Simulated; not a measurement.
## In_P in zinc-blende InP

All values below come from PBE, PAW (plane waves to 420 eV). Cell: 64 sites, 2×2×2; final energies on a 2×2×2 shifted mesh. Site at the start: the P site. Finite-size correction: monopole term and site-potential alignment. Dielectric constants: PBE linear response of the host. Host gap at this level: 0.44 eV. A cell of this size leaves errors of a few tenths of an eV. PBE underestimates the host's gap, which shifts levels and can delocalise carriers. Spin–orbit coupling is left out, which matters for these heavy elements. Each state is the lowest found from its start.

Formation energies E_f are given with the Fermi level at the valence-band maximum. Chemical conditions: In-rich (Δμ(In) = 0.00 eV, Δμ(P) = -0.49 eV; only phases computed here count, gases as isolated molecules at 0 K); P-rich (Δμ(In) = -0.49 eV, Δμ(P) = 0.00 eV; only phases computed here count, gases as isolated molecules at 0 K). Reference phases: In: tetragonal indium, P: black phosphorus.

```json
[
 {"charge": "+1†", "moment (μB)": "1.0", "largest move off a lattice site (Å)": "0.28", "image correction with alignment (eV)": "0.16", "E_f, In-rich (eV)": "–", "E_f, P-rich (eV)": "–", "above the lowest spin state (eV)": "0.00"},
 {"charge": "0†", "moment (μB)": "2.0", "largest move off a lattice site (Å)": "0.19", "image correction with alignment (eV)": "0.00", "E_f, In-rich (eV)": "2.15", "E_f, P-rich (eV)": "3.12", "above the lowest spin state (eV)": "0.00"},
 {"charge": "0†", "moment (μB)": "not spin-polarised", "largest move off a lattice site (Å)": "0.24", "image correction with alignment (eV)": "0.00", "E_f, In-rich (eV)": "2.21", "E_f, P-rich (eV)": "3.19", "above the lowest spin state (eV)": "0.06"},
 {"charge": "−1†", "moment (μB)": "1.0", "largest move off a lattice site (Å)": "0.16", "image correction with alignment (eV)": "0.02", "E_f, In-rich (eV)": "–", "E_f, P-rich (eV)": "–", "above the lowest spin state (eV)": "0.00"},
 {"charge": "−2†", "moment (μB)": "not spin-polarised", "largest move off a lattice site (Å)": "0.08", "image correction with alignment (eV)": "0.23", "E_f, In-rich (eV)": "–", "E_f, P-rich (eV)": "–", "above the lowest spin state (eV)": "0.00"},
 {"charge": "−2†", "moment (μB)": "0.0", "largest move off a lattice site (Å)": "0.08", "image correction with alignment (eV)": "0.23", "E_f, In-rich (eV)": "–", "E_f, P-rich (eV)": "–", "above the lowest spin state (eV)": "0.00"}
]
```

† Not settled in this cell, so no level is given: charge +1: a level filled in part, carriers not clearly localised; charge 0: a level filled in part, carriers not clearly localised, level within 0.1 eV of a band edge or past it; charge −1: a level filled in part, level within 0.1 eV of a band edge or past it; charge −2: a level filled in part, level within 0.1 eV of a band edge or past it.

Starting moments that weren't kept: charge −2 began with 2 μB and ended with 0.0.
